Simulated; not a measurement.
Subject: the surface energy of the Au(111) slab, the mean of its two faces. Reaction: 10 Au (fcc) → cell A.

Cell A: a slab of Au (fcc, Fm-3m) cut along (111), 10 atoms, hexagonal cell of 2.94 Å (7.5 Å²), symmetry P-3m1, 21.6 Å thick under 16 Å of vacuum, in-plane vectors held at the crystal's; planes from bottom to top: Au × 10; all atoms within 0.5 Å of the crystal's sites, so no reconstruction; spin state with PBE: run without spin, k-point mesh 18×18×1.
```
Au
1.0
    2.94022     0.00000     0.00000
   -1.47011     2.54630     0.00000
    0.00000     0.00000    37.60816
Au
10
Cartesian
  0.00000   0.00000   8.01031
  0.00000   1.69754  10.43376
  1.47011   0.84877  12.82012
  0.00000   0.00000  15.20981
  0.00000   1.69754  17.60697
  1.47011   0.84877  20.00119
  0.00000   0.00000  22.39835
  0.00000   1.69754  24.78804
  1.47011   0.84877  27.17440
  0.00000   0.00000  29.59785
```

Reference: Au (fcc, Fm-3m), 1 atom in the cell, a perfect crystal on lattice vectors that match the other cells', k-point mesh 18×18×19 on the run's own vectors.

Computed with an electronic-structure code (plane waves, PAW), the program's default PAW set, cutoff 420 eV, 500 eV for r2SCAN. The structures are at rest with PBE, within the held lattices; other levels are single points on them. Neutral cells; Fermi-Dirac smearing of at most 0.10 eV in the solids, energies taken to zero width. The lattices are those relaxed with PBE, so at other levels the solids can be strained, which adds to the spread. A dispersion term (D3(BJ), or D4 for r2SCAN) was computed beside these levels and is taken off wherever the name lacks it. Static lattices, no vibrational contributions. Cells are local rest points, mostly with their start's symmetry. Spin-orbit coupling is left out. No correction for cell size.

Task: Give the value at the level r2SCAN.

Result: 0.91 J/m², for 10 Au (fcc) → cell A.

Task: How does the value move with the functional?

Result: 
```tsv
Functional	value (J/m²)	less r2SCAN
PBE+D3(BJ)	1.37	0.46
r2SCAN+D4	1.15	0.24
```

The levels span 0.46 J/m², from r2SCAN (0.91) to PBE+D3(BJ) (1.37).

The program is a quantum-chemistry and plane-wave code.
